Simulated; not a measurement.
Base system: BeS in the zinc blende structure (space group F-43m, No. 216).

```
BeS
1.0
    0.00000     2.41904     2.41904
    2.41904     0.00000     2.41904
    2.41904     2.41904     0.00000
Be S
1 1
Cartesian
  0.00000   0.00000   0.00000
  1.20952   1.20952   1.20952
```

Cartesian axes are those of the cell as printed.

Computed with PBEsol, scalar-relativistic without spin-orbit coupling.

Base values:

```
Quantity                            Result
-------------------  ---------------------
Smallest direct gap                5.54 eV
Valley order         X along ⟨100⟩ 2.91 eV
```

Modification: the cell is stretched by 3.00 % along z with no lateral relaxation; the atoms relax in the strained cell.

How does this affect the smallest direct gap, stress and valley order?

The smallest direct gap drops by 0.15 eV, from 5.54 eV to 5.39 eV; the stress (xx, yy, zz, yz, xz, xy; compression positive) is (-1.76, -1.76, -4.67, 0.00, 0.00, 0.00) GPa; the valley order (the lowest conduction-band minima on the path, energy above the VBM, named in the base's zone) goes from X along ⟨100⟩ 2.91 eV to X along [010] 2.85 eV; X along [001] 3.07 eV.

No phonon test of stability was made.
